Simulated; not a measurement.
Consider a 20-atom supercell of Al2O3 in the corundum structure (space group R-3c, No. 167; a = 4.759 Å, c = 12.995 Å (hexagonal axes)) at its relaxed geometry.

Calculations: r2SCAN (PAW, without spin-orbit coupling).

It is then changed as follows: one neutral Al atom is added in an open site, starting 1.66 Å from the nearest host atom, atoms relaxed at fixed cell, starting from a slightly rattled geometry.

### Question
Predict the new total moment of the cell.

### Answer
The total moment of the cell is 1.0 μB.

### Question
Estimate the effect on the final site of the added atom.

### Answer
The final site of the added atom amounts to 4 O at 1.81–2.20 Å.

The host is a non-magnetic insulator; the neutral added Al atom brings an odd number of electrons, so one stays unpaired. The cell is small, so the values are those of an ordered compound at a high defect concentration; dilute-limit values will differ. The defect cell is spin-polarised and ends with 1.0 μB.
